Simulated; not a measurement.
Cost and result by functional for the adsorption energy of H2O on the 1x1 (100) surface of rock-salt MgO (cut with top plane Mg + O), one in a 2x2 cell, started at the site 'top Mg', in the program (plane waves, PAW). Single points on the PBE structure, on one kind of machine; costs are rough ratios of the slab run's core time (references not counted) to the cheapest single point. r2SCAN's cost holds its higher cutoff (500 against 420 eV). Differences are taken against HSE06 for comparison alone: no measured value is at hand, so the table doesn't rank accuracy.

Host crystal: rock-salt MgO, with a band gap (PBE, scalar-relativistic without spin-orbit coupling).

Slab: 35 atoms, 6.4 Å thick at the start under the adsorbate (thin: gaps and levels are the slab's own); k 3x3x1, smearing 0.01 eV, dipole-corrected; 16 atoms held, the rest relaxed; symmetry of the start imposed; no spin, no spin-orbit, no U, no dispersion correction. At the end it is bonded to Mg. In PBE it is, or lies within 0.03 eV of, the lowest of the starts that converged. These notes are the PBE run's. Adsorption energies are against H2O(g). A negative adsorption energy means that the adsorbate is more stable on the surface than in its reference.

| functional | relative cost | adsorption energy (eV) | less HSE06 (eV) |
|---|---|---|---|
| RPBE | 1 | -0.22 | 0.24 |
| r2SCAN | 2 | -0.58 | -0.12 |
| HSE06 | 30 | -0.46 | 0.00 |
| PBE (the relaxed run's value) | – | -0.44 | 0.02 |

The values span 0.36 eV, while the single points' costs differ by a factor of roughly 30. Differences are of unrounded values.

The program is a code for electronic structure.
